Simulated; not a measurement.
A periodic model of molten Si$_{120}$O$_{60}$: The frame is taken from the liquid, at a set temperature of 3200 K (mean kinetic temperature of the stretch 3207 K), run with the CHGNet potential and a short-range wall. O atoms were pushed apart under 1.9 Å during the dynamics, to hinder bonds among them. The volume is set by the preparation, not predicted. It is a model cell: composition and starting density were chosen by hand, and all elements were melted together. Formal charges leave 360 electrons over. Levels lie close to the Fermi energy in this frame, and no moments were tried. The stretch lasted under a few ps.

```
OSi2
1.0
   15.06744     0.00000     0.00000
    0.00000    15.06744     0.00000
    0.00000     0.00000    15.06744
Si O
120 60
Cartesian
  8.16482   7.03542   9.16168
  8.27889   4.66426  10.81875
 14.46055  15.00833   4.01478
  2.76462  14.62501   7.44895
  1.51360   0.14988  10.85094
 12.15022  13.97106   6.59014
 14.77772  11.29978   1.65192
  2.63386  12.20515  14.76371
 11.79208   9.41165   4.88286
  7.62337   8.14252   4.81124
  3.31749   7.00933  13.59951
  2.02505   5.41024   1.16932
  1.60482  12.73972  11.02194
 14.52579  10.51273   8.98205
 11.42208   0.34152  10.51245
  8.74558  10.44237   0.58367
 12.64229   8.35838  11.29586
  5.54670   7.13125   2.60171
 12.23789  14.45596   4.45332
  2.85983   6.89103   3.51719
 10.43928   5.99475  12.18969
  9.02977   3.41957   0.03446
  4.36231   8.05231  11.35259
 14.78590   1.20148   1.69888
 10.33608   8.74091   8.06284
  9.15493   0.82333   3.36923
  9.91770  10.40813   9.70785
  5.98165   3.87755   3.45557
  4.20547   4.43370   0.51256
  6.75594   1.69798  14.27088
 11.55199   5.74118   2.15696
  6.32183   3.48120  12.90618
 14.89562   2.17422  14.65911
  1.97322   7.81655   0.03681
  9.63141  11.89106   7.08088
  2.65430   4.46664  11.27469
 11.42953   3.76555   6.09244
  1.33470   4.82259   7.97872
  1.96067  10.12107   1.23972
  6.01045  13.86445   6.42189
  1.19217   2.08601   8.75326
  6.49021   5.29584   8.80517
  6.47980   5.93351   6.39714
  0.96540   4.26396  14.56102
  5.82899  10.85101   1.06004
 14.43724   2.90916  11.42939
  8.60636  10.79612   3.90548
 13.06520  12.58726   1.95755
 14.38018   6.36459   3.59125
  4.34245   8.65810   8.37499
  0.59690   3.28631   2.45681
  1.23538   0.30390   5.31239
  1.08445   9.44418   4.60042
  5.97070  10.68479   5.90472
  7.19279  11.84489  11.16500
  7.02006   1.18076  10.29406
  0.57609  14.23147   7.38693
  5.96083   0.87680   4.03191
  9.60552   8.74165   3.39424
  0.13800   3.00922   6.23091
 14.73458  11.19660   3.81557
  7.96447  13.77101   8.56927
 13.95484   3.08025   3.89590
  4.85144  11.61892   9.51162
 10.56417   2.11681   1.28760
  4.64354   1.42229  13.09021
  1.42731  12.03947   5.73432
 12.16441   8.12934  14.08964
  7.17692   7.60422   7.21064
 13.48598  12.11442  13.51851
 10.94738  14.83810  14.34740
 15.05591   8.33823   6.25151
  4.96475  14.45614   8.42618
  2.51066   1.27918   3.94029
 13.13005   5.51560  15.05828
  5.87442  13.57150  12.58041
 10.16177  13.65794   5.67051
  9.54322  12.69284  10.17203
 10.10198   7.02878   5.92212
  3.33325   1.99409   0.92253
  7.51287   0.83926  12.58074
  3.11727   1.64747   6.52978
  8.67749   9.44731  11.09676
 14.50261   7.90656   1.14568
  8.95279   5.13712   3.68860
  3.95636  14.78416  10.73513
 12.58945  12.35272   9.37617
 12.78311  10.07533   1.03298
  6.08467   7.04540  12.39595
  7.65789   3.53996   5.01682
  0.17864   8.47956  11.22459
 10.04314  12.63027   2.07730
 10.09894  12.22766  13.43671
  2.30264   1.99100  13.13979
  9.09914  13.92682  12.20215
  9.81196   2.45185   9.59357
  6.97583  13.42745   1.70316
 10.57954   7.80222   1.66869
  3.51795  11.46631  12.22879
  1.94052   6.26408  10.53170
  9.70348   2.38492   5.82539
  8.84957   9.56926   6.57187
 14.25912   9.31597  13.76127
  5.07407   3.50112   9.23268
  1.43436  13.35023   1.69781
 12.76875  12.05207   4.29261
 11.76300  12.95509  14.77605
 14.88601  14.51032  12.30202
 12.46434  10.54056   6.76100
  3.90661   8.86580  14.43822
 10.10071   8.84511  14.17014
 11.65038  10.74839  11.74096
 12.02422   3.38666  13.54786
  2.79421  12.57952   8.30578
  4.01110  13.22648   4.01722
  7.03500  10.43461   8.17076
  3.91559   7.02192   6.47018
  8.32633   6.76780   1.17066
  6.31314   3.91157   0.38342
  2.46176  10.68036   9.48601
  7.37153  13.62552   7.11584
  3.26429   2.55147   2.81755
  9.09650   6.76653   7.88818
  3.70861  14.84318   4.21271
  4.52844   8.62810   6.35276
  6.74453   6.93685   1.44631
  1.31402   1.71306  11.57568
 13.26222   3.44164  12.38207
  9.96387   0.45115   9.74660
  1.51027   6.16325   8.97671
  2.91487   7.06884   5.30216
 14.37030   0.81801  13.06959
  3.70975  12.64131  13.64922
  6.20349  12.20420   5.37361
  9.91888  11.70716   3.49093
  6.02604   5.71543   3.43539
  1.72670   9.19976   6.07058
  5.97700   2.10111   9.63005
 10.18895  14.94571  12.79085
  2.86937  13.10310   1.01077
  6.64765  14.54217   2.73503
  5.32197   8.80784  12.49556
  9.28135   9.17842  12.75750
  0.18189   4.61312   6.30752
 14.30843   9.74909   4.86913
  8.31685   5.04786   0.42358
 11.63478   7.96867   5.32865
 10.55530   4.92550   3.26397
  1.73777   7.78602  10.58320
  8.08169   4.55106   8.57037
  2.09698  10.59069   3.03574
 14.51037   9.45729   7.62218
  2.83967  12.68464   5.36565
  3.78268   4.59619   9.74298
  8.46694  12.85066   1.97124
  0.19344   7.34584   2.45708
 15.06562   2.41195   7.78661
  8.23649   8.15129  10.22876
 14.15059   9.41873  10.05937
  9.17606   5.98013  10.77421
 10.90932   4.53971  12.46716
 12.36722   3.10740   3.96683
  7.21088  10.36876  11.73301
  7.54877   0.24652   9.38706
  9.32013   3.23912  10.86823
  4.03655   7.17034   2.37464
  9.63254   0.69533   5.03478
  8.61514   8.00093   0.10321
  1.12649   3.65899   9.37552
  7.25410  10.93152  14.86600
 11.95380  13.78924  10.10855
 12.86316  11.90593   7.76772
 11.25069   9.15596  11.65088
  3.91746   6.90963   8.26707
  6.19147  11.74061   2.42272
  6.20534   0.42549   5.48984
  9.41097   2.29599   2.76545
  9.71973   2.23925   7.38220
  5.56591   6.79611  10.66743
  4.85705   7.47273  14.77637
```

These are PBE, scalar-relativistic without spin-orbit coupling (plane waves to 420 eV, PAW) values and carry that method's errors. Sampling: the zone centre alone; Fermi-Dirac width 0.1 eV; no spin polarisation. One k-point is coarse where levels lie close to the Fermi energy, as here: forces can move by some tenths of an eV/Å on a denser mesh.

**Question.** What static pressure (without the ions' kinetic part) does the frame have on this sampling and cutoff?

**Answer.** 9.2 kbar

**Question.** List the forces that the calculation returns.

**Answer.** 
```json
[
 {"atom": "Si1", "Fx": "-1.25", "Fy": "-3.04", "Fz": "0.88"},
 {"atom": "Si2", "Fx": "-2.19", "Fy": "-3.57", "Fz": "-1.65"},
 {"atom": "Si3", "Fx": "-0.45", "Fy": "0.24", "Fz": "-1.75"},
 {"atom": "Si4", "Fx": "1.04", "Fy": "1.84", "Fz": "-0.13"},
 {"atom": "Si5", "Fx": "0.20", "Fy": "0.69", "Fz": "-1.07"},
 {"atom": "Si6", "Fx": "1.51", "Fy": "0.15", "Fz": "2.16"},
 {"atom": "Si7", "Fx": "2.93", "Fy": "-1.16", "Fz": "-3.00"},
 {"atom": "Si8", "Fx": "-1.26", "Fy": "-2.22", "Fz": "-0.64"},
 {"atom": "Si9", "Fx": "-0.50", "Fy": "4.06", "Fz": "-2.86"},
 {"atom": "Si10", "Fx": "0.31", "Fy": "-0.08", "Fz": "-0.58"},
 {"atom": "Si11", "Fx": "1.23", "Fy": "-4.48", "Fz": "-2.28"},
 {"atom": "Si12", "Fx": "0.75", "Fy": "0.23", "Fz": "0.61"},
 {"atom": "Si13", "Fx": "0.85", "Fy": "-0.39", "Fz": "-0.41"},
 {"atom": "Si14", "Fx": "2.45", "Fy": "1.47", "Fz": "-1.88"},
 {"atom": "Si15", "Fx": "0.70", "Fy": "-0.06", "Fz": "-0.34"},
 {"atom": "Si16", "Fx": "-0.14", "Fy": "0.47", "Fz": "-1.29"},
 {"atom": "Si17", "Fx": "1.05", "Fy": "-2.57", "Fz": "0.50"},
 {"atom": "Si18", "Fx": "7.61", "Fy": "-1.18", "Fz": "1.65"},
 {"atom": "Si19", "Fx": "0.27", "Fy": "-0.20", "Fz": "-2.07"},
 {"atom": "Si20", "Fx": "-2.84", "Fy": "-0.15", "Fz": "1.18"},
 {"atom": "Si21", "Fx": "-0.09", "Fy": "2.60", "Fz": "-0.32"},
 {"atom": "Si22", "Fx": "-1.46", "Fy": "1.31", "Fz": "-0.52"},
 {"atom": "Si23", "Fx": "-1.72", "Fy": "0.62", "Fz": "-2.34"},
 {"atom": "Si24", "Fx": "0.12", "Fy": "-0.44", "Fz": "1.13"},
 {"atom": "Si25", "Fx": "1.76", "Fy": "0.04", "Fz": "-0.18"},
 {"atom": "Si26", "Fx": "-0.09", "Fy": "-2.08", "Fz": "0.52"},
 {"atom": "Si27", "Fx": "1.86", "Fy": "2.78", "Fz": "-2.36"},
 {"atom": "Si28", "Fx": "-0.54", "Fy": "1.70", "Fz": "-1.22"},
 {"atom": "Si29", "Fx": "-2.63", "Fy": "-0.33", "Fz": "0.07"},
 {"atom": "Si30", "Fx": "-0.92", "Fy": "0.87", "Fz": "4.90"},
 {"atom": "Si31", "Fx": "1.13", "Fy": "0.14", "Fz": "-0.05"},
 {"atom": "Si32", "Fx": "-0.83", "Fy": "1.28", "Fz": "-0.61"},
 {"atom": "Si33", "Fx": "0.06", "Fy": "-1.26", "Fz": "-0.58"},
 {"atom": "Si34", "Fx": "-3.43", "Fy": "-0.19", "Fz": "2.36"},
 {"atom": "Si35", "Fx": "0.16", "Fy": "-0.94", "Fz": "0.31"},
 {"atom": "Si36", "Fx": "2.60", "Fy": "-3.77", "Fz": "0.79"},
 {"atom": "Si37", "Fx": "1.29", "Fy": "0.68", "Fz": "-1.15"},
 {"atom": "Si38", "Fx": "1.39", "Fy": "-0.39", "Fz": "0.05"},
 {"atom": "Si39", "Fx": "-0.21", "Fy": "1.06", "Fz": "1.93"},
 {"atom": "Si40", "Fx": "-3.38", "Fy": "0.47", "Fz": "-4.07"},
 {"atom": "Si41", "Fx": "2.67", "Fy": "-1.39", "Fz": "1.54"},
 {"atom": "Si42", "Fx": "2.76", "Fy": "-0.49", "Fz": "-0.73"},
 {"atom": "Si43", "Fx": "-3.71", "Fy": "-5.53", "Fz": "-2.97"},
 {"atom": "Si44", "Fx": "-0.61", "Fy": "-0.48", "Fz": "-0.94"},
 {"atom": "Si45", "Fx": "1.29", "Fy": "0.27", "Fz": "-0.60"},
 {"atom": "Si46", "Fx": "0.18", "Fy": "-0.55", "Fz": "-0.40"},
 {"atom": "Si47", "Fx": "-0.41", "Fy": "-0.60", "Fz": "0.42"},
 {"atom": "Si48", "Fx": "-2.69", "Fy": "1.48", "Fz": "-0.68"},
 {"atom": "Si49", "Fx": "0.00", "Fy": "-0.06", "Fz": "-0.38"},
 {"atom": "Si50", "Fx": "0.22", "Fy": "-0.43", "Fz": "-0.72"},
 {"atom": "Si51", "Fx": "1.11", "Fy": "0.59", "Fz": "-0.85"},
 {"atom": "Si52", "Fx": "-2.21", "Fy": "-0.52", "Fz": "2.79"},
 {"atom": "Si53", "Fx": "2.83", "Fy": "0.64", "Fz": "-3.54"},
 {"atom": "Si54", "Fx": "0.93", "Fy": "-0.67", "Fz": "-0.12"},
 {"atom": "Si55", "Fx": "-0.74", "Fy": "2.64", "Fz": "-1.11"},
 {"atom": "Si56", "Fx": "-2.61", "Fy": "5.64", "Fz": "9.80"},
 {"atom": "Si57", "Fx": "-1.38", "Fy": "-1.14", "Fz": "-0.19"},
 {"atom": "Si58", "Fx": "0.35", "Fy": "0.31", "Fz": "-4.11"},
 {"atom": "Si59", "Fx": "-0.91", "Fy": "0.37", "Fz": "1.22"},
 {"atom": "Si60", "Fx": "-0.57", "Fy": "-1.43", "Fz": "-1.55"},
 {"atom": "Si61", "Fx": "1.09", "Fy": "0.39", "Fz": "2.58"},
 {"atom": "Si62", "Fx": "1.38", "Fy": "-0.05", "Fz": "3.90"},
 {"atom": "Si63", "Fx": "-0.49", "Fy": "-0.90", "Fz": "1.44"},
 {"atom": "Si64", "Fx": "0.78", "Fy": "0.46", "Fz": "0.14"},
 {"atom": "Si65", "Fx": "0.17", "Fy": "-0.07", "Fz": "0.72"},
 {"atom": "Si66", "Fx": "0.41", "Fy": "-0.17", "Fz": "-0.71"},
 {"atom": "Si67", "Fx": "-1.53", "Fy": "0.37", "Fz": "0.63"},
 {"atom": "Si68", "Fx": "2.19", "Fy": "-1.49", "Fz": "0.80"},
 {"atom": "Si69", "Fx": "1.46", "Fy": "5.57", "Fz": "1.63"},
 {"atom": "Si70", "Fx": "0.68", "Fy": "-1.04", "Fz": "-1.09"},
 {"atom": "Si71", "Fx": "-1.47", "Fy": "3.68", "Fz": "-0.34"},
 {"atom": "Si72", "Fx": "-0.46", "Fy": "0.53", "Fz": "2.71"},
 {"atom": "Si73", "Fx": "-2.01", "Fy": "-1.05", "Fz": "1.13"},
 {"atom": "Si74", "Fx": "3.77", "Fy": "2.31", "Fz": "-2.15"},
 {"atom": "Si75", "Fx": "-0.43", "Fy": "0.57", "Fz": "0.61"},
 {"atom": "Si76", "Fx": "-0.01", "Fy": "0.85", "Fz": "-0.65"},
 {"atom": "Si77", "Fx": "-1.19", "Fy": "0.04", "Fz": "-0.93"},
 {"atom": "Si78", "Fx": "-1.47", "Fy": "0.49", "Fz": "-0.06"},
 {"atom": "Si79", "Fx": "0.82", "Fy": "0.35", "Fz": "-0.52"},
 {"atom": "Si80", "Fx": "0.01", "Fy": "1.45", "Fz": "1.16"},
 {"atom": "Si81", "Fx": "0.89", "Fy": "-2.89", "Fz": "-4.21"},
 {"atom": "Si82", "Fx": "-0.51", "Fy": "1.36", "Fz": "-0.21"},
 {"atom": "Si83", "Fx": "-2.73", "Fy": "-0.02", "Fz": "5.83"},
 {"atom": "Si84", "Fx": "-1.00", "Fy": "0.57", "Fz": "-2.85"},
 {"atom": "Si85", "Fx": "0.12", "Fy": "1.20", "Fz": "0.12"},
 {"atom": "Si86", "Fx": "0.26", "Fy": "-0.61", "Fz": "0.97"},
 {"atom": "Si87", "Fx": "0.00", "Fy": "0.21", "Fz": "2.31"},
 {"atom": "Si88", "Fx": "0.06", "Fy": "-0.98", "Fz": "-0.54"},
 {"atom": "Si89", "Fx": "1.50", "Fy": "-0.81", "Fz": "0.36"},
 {"atom": "Si90", "Fx": "0.57", "Fy": "0.56", "Fz": "0.64"},
 {"atom": "Si91", "Fx": "0.42", "Fy": "-0.06", "Fz": "0.30"},
 {"atom": "Si92", "Fx": "1.21", "Fy": "-0.44", "Fz": "0.31"},
 {"atom": "Si93", "Fx": "-0.26", "Fy": "-2.33", "Fz": "-0.34"},
 {"atom": "Si94", "Fx": "-1.30", "Fy": "0.82", "Fz": "-0.75"},
 {"atom": "Si95", "Fx": "-2.41", "Fy": "-1.36", "Fz": "-0.75"},
 {"atom": "Si96", "Fx": "1.92", "Fy": "-1.73", "Fz": "-3.21"},
 {"atom": "Si97", "Fx": "-1.35", "Fy": "-2.22", "Fz": "-1.06"},
 {"atom": "Si98", "Fx": "1.08", "Fy": "-0.52", "Fz": "-1.03"},
 {"atom": "Si99", "Fx": "-0.10", "Fy": "0.93", "Fz": "-0.29"},
 {"atom": "Si100", "Fx": "-0.64", "Fy": "0.58", "Fz": "-1.93"},
 {"atom": "Si101", "Fx": "-1.68", "Fy": "-1.58", "Fz": "-1.76"},
 {"atom": "Si102", "Fx": "-1.07", "Fy": "0.69", "Fz": "-1.17"},
 {"atom": "Si103", "Fx": "-0.32", "Fy": "0.88", "Fz": "-0.21"},
 {"atom": "Si104", "Fx": "-1.52", "Fy": "0.92", "Fz": "-0.52"},
 {"atom": "Si105", "Fx": "-2.37", "Fy": "0.68", "Fz": "1.49"},
 {"atom": "Si106", "Fx": "-1.91", "Fy": "1.08", "Fz": "1.21"},
 {"atom": "Si107", "Fx": "1.93", "Fy": "-2.20", "Fz": "2.04"},
 {"atom": "Si108", "Fx": "-0.99", "Fy": "-0.33", "Fz": "0.96"},
 {"atom": "Si109", "Fx": "-0.89", "Fy": "0.95", "Fz": "0.90"},
 {"atom": "Si110", "Fx": "2.90", "Fy": "3.87", "Fz": "1.12"},
 {"atom": "Si111", "Fx": "-4.12", "Fy": "1.01", "Fz": "0.62"},
 {"atom": "Si112", "Fx": "-0.15", "Fy": "3.84", "Fz": "0.31"},
 {"atom": "Si113", "Fx": "-0.48", "Fy": "1.71", "Fz": "-0.36"},
 {"atom": "Si114", "Fx": "0.08", "Fy": "-0.50", "Fz": "0.51"},
 {"atom": "Si115", "Fx": "-1.22", "Fy": "-0.73", "Fz": "0.62"},
 {"atom": "Si116", "Fx": "-0.28", "Fy": "-0.09", "Fz": "0.25"},
 {"atom": "Si117", "Fx": "5.41", "Fy": "0.43", "Fz": "3.14"},
 {"atom": "Si118", "Fx": "0.71", "Fy": "-1.69", "Fz": "-0.15"},
 {"atom": "Si119", "Fx": "1.83", "Fy": "-0.74", "Fz": "-0.27"},
 {"atom": "Si120", "Fx": "-0.04", "Fy": "-0.70", "Fz": "0.26"},
 {"atom": "O121", "Fx": "3.25", "Fy": "0.43", "Fz": "-0.29"},
 {"atom": "O122", "Fx": "-0.75", "Fy": "-2.94", "Fz": "-0.30"},
 {"atom": "O123", "Fx": "1.31", "Fy": "0.67", "Fz": "-0.56"},
 {"atom": "O124", "Fx": "0.02", "Fy": "1.81", "Fz": "-1.31"},
 {"atom": "O125", "Fx": "-0.54", "Fy": "-0.57", "Fz": "2.97"},
 {"atom": "O126", "Fx": "-1.19", "Fy": "0.68", "Fz": "0.02"},
 {"atom": "O127", "Fx": "1.99", "Fy": "0.55", "Fz": "1.66"},
 {"atom": "O128", "Fx": "-0.77", "Fy": "0.09", "Fz": "0.56"},
 {"atom": "O129", "Fx": "0.67", "Fy": "1.19", "Fz": "0.35"},
 {"atom": "O130", "Fx": "-1.81", "Fy": "-1.43", "Fz": "-2.20"},
 {"atom": "O131", "Fx": "-1.80", "Fy": "-1.86", "Fz": "-3.97"},
 {"atom": "O132", "Fx": "0.02", "Fy": "0.33", "Fz": "0.71"},
 {"atom": "O133", "Fx": "0.65", "Fy": "-0.52", "Fz": "-0.94"},
 {"atom": "O134", "Fx": "-0.71", "Fy": "2.11", "Fz": "0.87"},
 {"atom": "O135", "Fx": "1.15", "Fy": "0.64", "Fz": "0.23"},
 {"atom": "O136", "Fx": "-1.20", "Fy": "-1.21", "Fz": "0.22"},
 {"atom": "O137", "Fx": "-1.92", "Fy": "0.11", "Fz": "0.89"},
 {"atom": "O138", "Fx": "-2.78", "Fy": "3.15", "Fz": "-1.04"},
 {"atom": "O139", "Fx": "2.80", "Fy": "2.47", "Fz": "1.07"},
 {"atom": "O140", "Fx": "2.12", "Fy": "1.14", "Fz": "0.66"},
 {"atom": "O141", "Fx": "-1.58", "Fy": "2.60", "Fz": "2.67"},
 {"atom": "O142", "Fx": "1.25", "Fy": "-1.83", "Fz": "-0.81"},
 {"atom": "O143", "Fx": "-1.82", "Fy": "-0.65", "Fz": "-1.46"},
 {"atom": "O144", "Fx": "0.53", "Fy": "1.04", "Fz": "1.89"},
 {"atom": "O145", "Fx": "0.58", "Fy": "-0.89", "Fz": "-0.12"},
 {"atom": "O146", "Fx": "0.67", "Fy": "0.08", "Fz": "0.13"},
 {"atom": "O147", "Fx": "-0.45", "Fy": "-5.20", "Fz": "1.65"},
 {"atom": "O148", "Fx": "0.04", "Fy": "0.20", "Fz": "-0.65"},
 {"atom": "O149", "Fx": "-2.51", "Fy": "5.24", "Fz": "1.86"},
 {"atom": "O150", "Fx": "-1.14", "Fy": "-0.24", "Fz": "2.58"},
 {"atom": "O151", "Fx": "0.38", "Fy": "-1.79", "Fz": "-1.85"},
 {"atom": "O152", "Fx": "-0.35", "Fy": "0.14", "Fz": "-1.24"},
 {"atom": "O153", "Fx": "1.95", "Fy": "0.10", "Fz": "-1.65"},
 {"atom": "O154", "Fx": "0.10", "Fy": "-2.36", "Fz": "1.98"},
 {"atom": "O155", "Fx": "-0.92", "Fy": "1.05", "Fz": "-0.59"},
 {"atom": "O156", "Fx": "-0.63", "Fy": "-1.09", "Fz": "2.29"},
 {"atom": "O157", "Fx": "-3.48", "Fy": "-0.33", "Fz": "-2.73"},
 {"atom": "O158", "Fx": "-0.32", "Fy": "2.02", "Fz": "2.55"},
 {"atom": "O159", "Fx": "0.00", "Fy": "-2.35", "Fz": "2.99"},
 {"atom": "O160", "Fx": "2.18", "Fy": "0.78", "Fz": "0.42"},
 {"atom": "O161", "Fx": "1.28", "Fy": "-2.36", "Fz": "1.19"},
 {"atom": "O162", "Fx": "-0.21", "Fy": "0.40", "Fz": "1.08"},
 {"atom": "O163", "Fx": "2.22", "Fy": "-2.69", "Fz": "-0.78"},
 {"atom": "O164", "Fx": "4.45", "Fy": "-9.29", "Fz": "-9.11"},
 {"atom": "O165", "Fx": "-1.80", "Fy": "1.54", "Fz": "1.52"},
 {"atom": "O166", "Fx": "-3.06", "Fy": "0.77", "Fz": "-0.12"},
 {"atom": "O167", "Fx": "-0.27", "Fy": "2.23", "Fz": "0.23"},
 {"atom": "O168", "Fx": "0.75", "Fy": "-0.01", "Fz": "-1.66"},
 {"atom": "O169", "Fx": "0.87", "Fy": "1.26", "Fz": "-0.14"},
 {"atom": "O170", "Fx": "0.08", "Fy": "-0.86", "Fz": "2.74"},
 {"atom": "O171", "Fx": "0.41", "Fy": "-0.72", "Fz": "-0.99"},
 {"atom": "O172", "Fx": "-0.58", "Fy": "-0.16", "Fz": "-1.07"},
 {"atom": "O173", "Fx": "0.68", "Fy": "-0.60", "Fz": "-0.91"},
 {"atom": "O174", "Fx": "-0.18", "Fy": "2.37", "Fz": "-2.48"},
 {"atom": "O175", "Fx": "0.26", "Fy": "0.44", "Fz": "-1.99"},
 {"atom": "O176", "Fx": "0.61", "Fy": "-3.39", "Fz": "3.67"},
 {"atom": "O177", "Fx": "0.98", "Fy": "0.80", "Fz": "-1.06"},
 {"atom": "O178", "Fx": "-0.06", "Fy": "-0.35", "Fz": "2.39"},
 {"atom": "O179", "Fx": "-0.49", "Fy": "1.84", "Fz": "3.14"},
 {"atom": "O180", "Fx": "-1.99", "Fy": "0.51", "Fz": "-1.41"}
]
```
(forces in eV/Å)
